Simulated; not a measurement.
# Na under load (space group P6_3/mmc): resistivity and electron-phonon coupling

Here is the system:

```
CELL_PARAMETERS angstrom
      3.04920     0.00000     0.00000
     -1.52460     2.64068     0.00000
      0.00000     0.00000     4.89376
ATOMIC_POSITIONS crystal
  Na 0.33333 0.66667 0.25000
  Na 0.66667 0.33333 0.75000
```

Calculation: PBEsol, DFPT electron-phonon coupling, linearised Boltzmann equation (plane waves, PAW, scalar-relativistic). Condition of this run: hydrostatic pressure 15 GPa (the target of the relaxation). Geometry: relaxed with this functional, without spin-orbit coupling, then loaded as said.

```json
{
  "resistivity at 273 K": "1.44 (x), 1.44 (y), 1.35 (z) μΩ·cm",
  "resistivity times mean free path for one path shared by all states (from the Fermi surface's area)": "9.3 ×10⁻¹⁶ Ω·m²",
  "electron-phonon coupling λ": "0.080",
  "transport coupling λ_tr": "0.085 (x), 0.085 (y), 0.082 (z)",
  "logarithmic_mean_phonon_energy": "16.5 meV",
  "density of states at the Fermi level": "0.34 states/(eV·spin·cell)",
  "drude_plasma_energy": "7.8 eV",
  "Tc for μ* = 0.10 (anisotropic Eliashberg)": "below 1 K",
  "Tc for μ* = 0.13 (anisotropic Eliashberg)": "below 1 K"
}
```

A metal at this level (no band gap). Only scattering by harmonic phonons is included (no impurities, grain boundaries, electron-electron scattering or thermal expansion). Spin-orbit coupling is left out. The run warned that the eigensolver left some states short of its tolerance. Halving the electron mesh (32x32x20) moves the resistivity by up to 1 % at 273 K, λ by 0.04 % and λ_tr by up to 2.45 %. Smearing 0.20 eV; phonons on a 5x5x3 q mesh, which this run doesn't test and which matters most at low temperature. Tc comes from the anisotropic Migdal-Eliashberg equations with μ*, a chosen number, referred to 20 meV.

Na under load (space group P6_3/mmc) is not the form stable at room temperature and pressure; it is a metastable, high-pressure, high- or low-temperature or hypothetical form.
